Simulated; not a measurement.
# How far to go with the k-point mesh: KNbO₃ (Amm2, 5 atoms in the cell)

```xyz
5
Lattice="4.0184 0.0000 0.0000 0.0000 2.8822 2.8924 0.0000 -2.8822 2.8924" Properties=species:S:1:pos:R:3 pbc="T T T"
K      2.0092     0.0000     3.0116
Nb     0.0000     0.0000     5.7828
O      0.0000     1.4546     1.6259
O      0.0000    -1.4546     1.6259
O      2.0092     0.0000     0.1984
```

Level of theory: PBEsol, default PAW files made with PBE (plane waves).

Base settings: basis.ecutwfc = 30.9 Ry; kpoints.mp_grid.grid = 6 6 6; hamiltonian.xc = pbesol; hamiltonian.pseudopotentials = {kind: paw} (the program's default PAW files); scf.occupations.method = fixed.

The second cell is the first with its lattice scaled by 0.98.

Only quantities that move along the ladder and can be compared are tabulated.

The count of work is k-points × plane waves × bands × iterations; it is no time. Core times come from one kind of shared machine, to one figure; runs under 30 s give none.

The starting cell comes from a database of computed structures (which also holds hypothetical and non-ambient phases and stackings), without a prior relaxation at this level. Its lattice was rescaled by up to half a per cent. One atom was moved a little off its site on purpose. In the base run, with a pressure of about -7 GPa the cell is away from its equilibrium volume at this level. The program's pressure includes its estimate of the finite-basis (Pulay) stress.

Steps (kpoints.mp_grid.grid): 2 2 2; 3 3 3; 4 4 4; 5 5 5; 6 6 6; 7 6 6; 7 7 7; 8 8 8; 9 9 9; 10 10 10; 11 11 11; 12 12 12; 13 13 13; 15 14 14; 16 16 16; 18 18 18.

**Question.** What is the coarsest kpoints.mp_grid.grid that holds the pressure within 0.5 GPa of the last step, with all finer ones?

**Answer.** 3 3 3, at 0.0088 of the last step's count of work; the step before is off by 0.90 GPa.

**Question.** What is the coarsest kpoints.mp_grid.grid that holds the forces within 0.02 eV/Å of the last step, with all finer ones?

**Answer.** 5 5 5, at 0.030 of the last step's count of work; the step before is off by 0.12 eV/Å.

**Question.** What is the coarsest kpoints.mp_grid.grid that holds the energy of the compressed cell less the first within 0.2 meV/atom of the last step, with all finer ones?

**Answer.** 3 3 3, at 0.0088 of the last step's count of work; the step before is off by 4.8 meV/atom.

| kpoints.mp_grid.grid | free energy less the last step's (meV/atom) | energy of the compressed cell less the first (meV/atom) | pressure (GPa) | largest difference of a force vector from the last step's (eV/Å) | gap on the mesh (eV) | count of work / last | core time / last (rough) |
|---|---|---|---|---|---|---|---|
| 2 2 2 | 112.60 | -5.07 | -6.12 | 3.209 | 1.757 | 0.0066 | – |
| 3 3 3 | 10.76 | -9.83 | -6.99 | 0.603 | 2.168 | 0.0088 | – |
| 4 4 4 | 0.88 | -10.01 | -7.03 | 0.116 | 1.877 | 0.023 | – |
| 5 5 5 | -0.04 | -9.95 | -7.02 | 0.017 | 2.006 | 0.030 | – |
| 6 6 6 | -0.05 | -9.92 | -7.02 | 0.002 | 1.877 | 0.057 | – |
| 7 6 6 | 0.02 | -9.91 | -7.02 | 0.002 | 1.919 | 0.057 | – |
| 7 7 7 | -0.01 | -9.92 | -7.02 | 0.001 | 1.947 | 0.070 | – |
| 8 8 8 | -0.02 | -9.89 | -7.02 | 0.000 | 1.877 | 0.12 | – |
| 9 9 9 | 0.01 | -9.91 | -7.02 | 0.000 | 1.920 | 0.14 | – |
| 10 10 10 | -0.01 | -9.90 | -7.02 | 0.000 | 1.877 | 0.20 | – |
| 11 11 11 | 0.00 | -9.91 | -7.02 | 0.000 | 1.906 | 0.24 | – |
| 12 12 12 | 0.01 | -9.91 | -7.02 | 0.000 | 1.877 | 0.33 | 0.3 |
| 13 13 13 | 0.00 | -9.90 | -7.02 | 0.000 | 1.898 | 0.38 | 0.4 |
| 15 14 14 | 0.00 | -9.91 | -7.02 | 0.000 | 1.886 | 0.50 | 0.5 |
| 16 16 16 | 0.00 | -9.90 | -7.02 | 0.000 | 1.877 | 0.72 | 0.8 |
| 18 18 18 | 0.00 | -9.90 | -7.02 | 0.000 | 1.877 | 1.0 | 1 |

The energy difference between the two cells stays within 1 meV/atom of the last step's from 3 3 3 on, the total only from 4 4 4 on: much of the error is common to both cells and cancels.

The gap on the mesh jumps up and down from mesh to mesh; it is no smooth measure of convergence.

Keys are those of the program.
